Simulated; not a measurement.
# Nb2O5 (C2/m, No. 12, 7 atoms in the cell; start mp-1595)

All values below come from r²SCAN (PAW).

Numerical settings: plane-wave cutoff 560 eV, 10×10×8 k mesh (along the axes of the cell as run), Fermi–Dirac smearing 0.01 eV, no spin polarisation, scalar-relativistic PAW data made under PBE.

Cell (relaxed at this level):

Nb₂O₅ is taken in the monoclinic space group C2/m (No. 12), Pearson symbol mS14. Conventional cell: a = 12.8908 Å, b = 3.8238 Å, c = 3.9854 Å, α = γ = 90.00°, β = 90.71°. Nb on 4i is coordinated by 1 O at 1.772 Å and 3 O at 1.902–1.992 Å and 2 O at 2.198–2.214 Å. O1 on 4i sees 1 Nb at 1.772 Å and 1 Nb at 2.214 Å (linear). O2 on 2a is surrounded by 2 Nb at 1.902 Å (linear). O3 on 4i is coordinated by 2 Nb at 1.992 Å and 1 Nb at 2.198 Å. (Neighbours: up to the widest gap in distance over summed covalent radii, below 1.35, at either atom; cation-cation and far metal-metal contacts left out.)
(The calculation used a cell of 7 atoms; values per cell refer to that cell.)

- band gap: 2.75 eV (on the SCF k mesh)
- direct gap at Γ: 3.75 eV
- bulk modulus: 153 GPa

Note: the relaxation could not lower the start's symmetry, so the cell can be a saddle point above a distorted one; the bulk modulus is −V dP/dV from two relaxed cells at ±2 % in volume.

Spin–orbit coupling is not included.

The computed numbers hold no vibrational or temperature effects.

The result took around 6 core-minutes (rough).

A start named mp-… is a Materials Project structure, which need not be a measured phase.
